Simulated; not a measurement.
Start from an 8-atom supercell of MgO in the rock salt structure (space group Fm-3m, No. 225; a = 4.2076 Å) at its relaxed geometry.

Calculations: r2SCAN/PAW, scalar-relativistic without spin-orbit coupling, earlier PAW set.

For the base:

| Item | Result |
|---|---|
| Pressure | 0.0 GPa |
| Mean distance from the defect site to its nearest host atoms | 2.10 Å |

It is then changed as follows: a neutral Mg vacancy, atoms relaxed at fixed cell, starting from a slightly rattled geometry.

**Question.** What does the calculation give for the largest displacement of a host atom from its site in the perfect cell after the change?

**Answer.** The largest displacement of a host atom from its site in the perfect cell amounts to 0.00 Å. This comes from the small cell: each O atom next to the vacancy sits midway between two periodic images of it, so their pulls cancel by symmetry. Around an isolated vacancy the neighbours are free to relax.

**Question.** Estimate the effect on the pressure.

**Answer.** The pressure goes from zero to -4.0 GPa.

The magnetic state is the one reached from the starting moments; the real material's order can differ, and small cells can't hold many antiferromagnetic ones. The cell is small, so the values are those of an ordered compound at a high defect concentration; dilute-limit values will differ. A case with no gap was solved on a k-mesh chosen for an insulator, which is coarse for it. The defect cell is spin-polarised and ends with 2.0 μB.
